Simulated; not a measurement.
Here is the system:

```
CELL_PARAMETERS angstrom
      3.67828     0.00000     0.00000
      0.00000     3.67828     0.00000
      1.83914    -1.83914     2.55399
ATOMIC_POSITIONS crystal
  Li 0.00000 0.00000 0.00000
  Cl 0.50000 0.50000 0.00000
```

No spin polarisation.

Method: PBE, no spin-orbit coupling. Γ-centred 11×11×11 mesh, Fermi–Dirac width 0.05 eV.

Predict the electron mass, band gap, gap character and space group.

The electron mass is 0.47 mₑ (at Γ), the band gap is 6.18 eV and the gap character comes out as direct at Γ. The space group is I4/mmm (No. 139).

The cells carry an imposed strain or load. Effective masses come from finite differences of ±0.01 Å⁻¹. Stability against distortions was not tested. The cell was made from LiCl in the rock salt structure (space group Fm-3m, No. 225) by this change: biaxial strain +1.00 %, plane normal [001], relaxed out of plane.
